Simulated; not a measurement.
Starting structure for the (110) surface of bcc Nb, one added row of Nb in 3 (bottom of the slab: a bare face, its two planes held).

```xyz
19
Lattice="2.8673 0.0000 0.0000 -2.8673 8.1100 0.0000 0.0000 0.0000 31.0000" Properties=species:S:1:pos:R:3 pbc="T T T"
Nb     0.9558     1.3517     8.1622
Nb     0.0000     4.0550     8.1622
Nb    -0.9558     6.7583     8.1622
Nb    -0.9558     2.7033    10.5034
Nb    -1.9115     5.4067    10.5034
Nb     0.0000     0.0000    10.5034
Nb     0.0000     4.0550    12.8445
Nb    -0.9558     6.7583    12.8445
Nb     0.9558     1.3517    12.8445
Nb    -1.9115     5.4067    15.1857
Nb     0.0000     0.0000    15.1857
Nb    -0.9558     2.7033    15.1857
Nb    -0.9558     6.7583    17.5269
Nb     0.9558     1.3517    17.5269
Nb     0.0000     4.0550    17.5269
Nb     0.0000     0.0000    19.8680
Nb    -0.9558     2.7033    19.8680
Nb    -1.9115     5.4067    19.8680
Nb     0.9558     1.3517    22.8378
```

All values below come from PBE (plane waves to 420 eV, PAW).

Model: 19-atom slab, 14.7 Å thick at the start, 14x5x1 mesh, Fermi-Dirac 0.1 eV, dipole correction, 6 atoms held, the rest relaxed; symmetry of the start imposed; no spin, no spin-orbit, no U. Held atoms (counted from 1): 1, 2, 3, 4, 5, 6.

Which atoms move most when this structure relaxes, how far, and what energy is gained?

the energy falls by 1.88 eV. It is one candidate, not shown to be the stable structure of the face. Moves over a fifth of the largest (Å, atoms counted from 1):

```csv
atom,Δx,Δy,Δz
Nb19,0.00,0.00,-1.05
```

Path of the relaxation:

```tsv
step	E − E_final (eV)	largest force component (eV/Å)
1	1.885	2.417
2	1.259	2.508
3	0.694	2.184
4	0.295	1.288
6	0.025	0.351
7	0.006	0.159
8	0.000	0.023
9	0.000	0.006
```
